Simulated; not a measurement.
A computed series for TiSi2: response to strain

The reference is TiSi2 (space group Fddd, No. 70; a = 4.8062 Å, b = 8.2649 Å, c = 8.5648 Å). Axes: x, y, z lie along a, b, c of the conventional cell.

Strains are applied to the cell and any free atomic positions relax; under biaxial strain the out-of-plane vector relaxes too.

Calculations: unnamed code, PBE, PAW, cutoff 420 eV, without spin-orbit coupling, earlier PAW set.

Candidates:
(a) biaxial strain −2.91 %, plane normal [001], relaxed out of plane
(b) tensor shear ε_xz = +1.26 %
(c) isotropic strain −2.69 %

Notes on the quantities. energy relative to the base: free energy F.

Problem. Order them by energy relative to the base, highest first.

Solution. (c) isotropic strain −2.69 % (+45 meV/atom), (a) biaxial strain −2.91 %, plane normal [001], relaxed out of plane (+27 meV/atom), (b) tensor shear ε_xz = +1.26 % (+2.9 meV/atom)

Without a gap, meshes like the base's 13×13×13 leave anisotropic stresses uncertain by several tenths of a GPa, and small strain energies with them. No phonon test of stability was made. The final runs are not spin-polarised.
